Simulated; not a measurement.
The parent structure is HgS in the zinc blende structure (space group F-43m, No. 216; a = 5.9916 Å). Axes: x, y, z lie along the cube axes.

Calculations: unnamed code, PBE, PAW, cutoff 420 eV, no SOC.

Before the change:

```
Item                             Value
-----------------------------  -------
Shortest interatomic distance  2.594 Å
Band gap                          zero
```

It is then changed as follows: a pure shear with ε_xy = ε_yx = 0.0114, atoms relaxed at fixed cell.

Task: What does the calculation give for the energy relative to the base, largest internal atomic displacement, shortest interatomic distance and band gap after the change?

Result: The energy grows by 1.1 meV/atom; the largest internal atomic displacement amounts to 0.017 Å; the shortest interatomic distance stays 2.594 Å; the band gap remains zero.

Spin-orbit coupling, missing from the scalar runs, can matter with Hg. The cells carry an imposed strain or load. Stability against distortions was not tested. The final runs are not spin-polarised. Gaps under 0.05 eV, about the width of the smearing, are given as zero. The zero or small gap of HgS can change with the level of theory.
